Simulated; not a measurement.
# Worked sum: energy of configuration A over configuration B

Consider the energy of configuration A over configuration B. The value is E(A) − E(B).

A: a layer of BN (P6₃/mmc), 33 atoms, hexagonal cell of 10.03 Å (87.1 Å²), symmetry P3m1 within 0.02 Å, 2.1 Å thick under 16 Å of vacuum, in-plane vectors held at the crystal's; planes from bottom to top: B16N16 | Ir, its two faces unlike (dipole correction applied); added, foreign or displaced atoms, above the top plane: Ir bound to 1 N at 2.03 Å and 3 B at 2.47 Å; partly filled levels (a metallic host or states in the gap) with PBE; spin state with PBE: net moment 1.0 μB a cell.

B: a layer of BN (P6₃/mmc), 33 atoms, hexagonal cell of 10.03 Å (87.1 Å²), symmetry P3m1 within 0.02 Å, 2.0 Å thick under 15 Å of vacuum, in-plane vectors held at the crystal's; planes from bottom to top: B16N16 | Ir, its two faces unlike (dipole correction applied); added, foreign or displaced atoms, above the top plane: Ir bound to 3 B at 2.39 Å and 3 N at 2.46 Å; spin state with PBE: net moment 3.0 μB a cell.

Method: PAW, neutral cells at 0 K with nuclei at rest, on structures from PBE+D3(BJ). The program runs with its default PAW set. Other levels take these structures. The lattices are those relaxed with PBE+D3(BJ), so at other levels the solids can be strained, which adds to the spread. Larger cells are relaxed from a start prepared with the learned potential CHGNet, on a coarser mesh till forces fall under 0.03 eV/Å, which some starts already meet. Spin-orbit coupling is left out. No Hubbard U is applied. Spin states are those reached from the starting moments, not proven ground states. Cell A has symmetry P3m1 within 0.02 Å and got no random move, so less symmetric positions, which may lie lower, weren't tried. Cell B has symmetry P3m1 within 0.02 Å and got no random move, so less symmetric positions, which may lie lower, weren't tried.

Total energies of the cells in eV, at zero smearing width. They compare only within one column; the weights balance every element.

```csv
cell,atoms,weight,PBE+D3(BJ),LDA
A: BN(0001) layer with Ir,33,+1,-20610.49202,-20076.90993
B: BN(0001) layer with Ir,33,−1,-20610.34458,-20076.54553
```

PBE+D3(BJ): (-20610.49202) − (-20610.34458) = -0.147 eV.

LDA: (-20076.90993) − (-20076.54553) = -0.364 eV.

What follows from the PBE+D3(BJ) value: With equal degeneracies and no entropy terms, the ratio of A to B in equilibrium is exp(−ΔE/k_BT) with ΔE = -0.147 eV: 290 at 300 K and 5.5 at 1000 K.
